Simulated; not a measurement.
**Effect of biaxial strain −1.36 %, plane normal [001], relaxed out of plane on SnO**

Take SnO (space group P4/nmm, No. 129; a = 3.7675 Å, c = 4.5572 Å; layered, stacked along the Cartesian z axis; relaxed with 0.1 eV smearing) as the base. Axes: x, y, z lie along a, b, c of the conventional cell.

It is then changed as follows: biaxial strain −1.36 %, plane normal [001], relaxed out of plane (Cartesian); in-plane vectors clamped, the third vector and the atoms free.

Computed with PBEsol-D3(BJ), scalar-relativistic without spin-orbit coupling, earlier PAW set. k-mesh 15×15×13 (Γ-centred); smearing 0.1 eV (Fermi–Dirac).

```tsv
quantity	base	changed	shift
space group	P4/nmm (No. 129)	P4/nmm (No. 129)	–
pressure (mean of the normal stresses, compression positive)	0.0 GPa	1.7 GPa	+1.7 GPa
band gap	zero	zero	–
out-of-plane strain	–	+0.79 %	–
mean in-plane stress (compression positive)	–	+2.6 GPa	–
```

Whether these cells are dynamically stable was not tested. All final runs are without spin polarisation. The zero or small gap of SnO can change with the level of theory.
